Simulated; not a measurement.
Consider a 20-atom cell of (K,Na)(Nb,Ta)O3 started in the perovskite structure, site fractions K 0.500, Na 0.500, Nb 0.500, Ta 0.500, short-range order +0.33 among the nearest K/Na sites and -0.33 among the nearest Nb/Ta sites (0 is random, a negative value favours unlike neighbours), space group P1 at the end. Its start:

```yaml
crystal:
  lattice:
    - [4.04158, 4.03983, -0.01112]
    - [-4.02942, 4.02768, -0.00020]
    - [-0.01095, -0.01134, 8.06410]
  atoms:
    - { symbol: Na, position: [0.03551, 0.00017, 0.98394] }
    - { symbol: K, position: [0.00232, 0.00149, 0.49459] }
    - { symbol: Na, position: [0.54441, 0.49968, 0.98668] }
    - { symbol: K, position: [0.50526, 0.50153, 0.49458] }
    - { symbol: Ta, position: [0.50906, 0.00111, 0.24102] }
    - { symbol: Ta, position: [0.51120, 0.00169, 0.74722] }
    - { symbol: Nb, position: [0.01218, 0.50094, 0.23722] }
    - { symbol: Nb, position: [0.01317, 0.50127, 0.74194] }
    - { symbol: O, position: [0.47508, 0.00547, 0.00244] }
    - { symbol: O, position: [0.49307, 0.99977, 0.50524] }
    - { symbol: O, position: [0.98695, 0.49866, 0.00269] }
    - { symbol: O, position: [0.98592, 0.50378, 0.50502] }
    - { symbol: O, position: [0.23515, 0.75611, 0.25099] }
    - { symbol: O, position: [0.24082, 0.75204, 0.75848] }
    - { symbol: O, position: [0.73565, 0.25066, 0.24834] }
    - { symbol: O, position: [0.73483, 0.25411, 0.76108] }
    - { symbol: O, position: [0.23850, 0.25078, 0.25333] }
    - { symbol: O, position: [0.23629, 0.24711, 0.75594] }
    - { symbol: O, position: [0.73264, 0.74973, 0.24528] }
    - { symbol: O, position: [0.73864, 0.75380, 0.76400] }
```

All values below come from PBE (plane waves to 420 eV, PAW). Scalar-relativistic, without spin–orbit coupling; the runs are not spin-polarised; PBE gaps are too small against experiment. Its k-point mesh 4×4×3, Fermi–Dirac width 0.01 eV.

Question: Predict the alloy's volume, bond lengths and gap.

Answer: The volume per atom comes out as 12.95 Å³ and the K–O bonds (within 1.22 times the sum of covalent radii) is 2.861 Å on average, from 2.763 to 2.957 (24). The O–Ta bonds (within 1.22 times the sum of covalent radii) comes out as 2.012 Å on average, from 1.911 to 2.119 (12) and the Nb–O bonds (within 1.22 times the sum of covalent radii) is 2.014 Å on average, from 1.887 to 2.147 (12). The Na–O bonds (within 1.22 times the sum of covalent radii) is 2.666 Å on average, from 2.568 to 2.777 (10; the longer Na–O contacts of the off-centre Na lie past this limit and aren't counted) and the PBE gap over the mesh and listed points off it is 2.33 eV.
